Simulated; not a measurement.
Defect calculation: C on the S site + 1 H in monolayer 1H MoS2

Calculation: PBE, PAW (plane waves to 420 eV). Cell and caveats: 48-site cell; 3×3×1 Γ-centred k-points; start: the S site; H at the bond centre; finite-size errors of tenths of an eV; relaxed from one start, so a lower configuration may exist.

Neighbours after relaxation, in Å: of the C atom: H 1.09, Mo 2.12, Mo 2.12, Mo 2.12, S 2.76; of the H atom: C 1.09, Mo 2.86, Mo 2.86, Mo 2.86.

The name describes the start; the neighbours show where the atoms ended.

```tsv
charge	moment (μB)	largest move off a lattice site (Å)
0†	fractional	0.49
```

† Not settled in this cell, so no level is given: charge 0: fractional moment, a level filled in part.

Starting moments that weren't kept: charge 0 began with 1 μB and ended with 0.2.
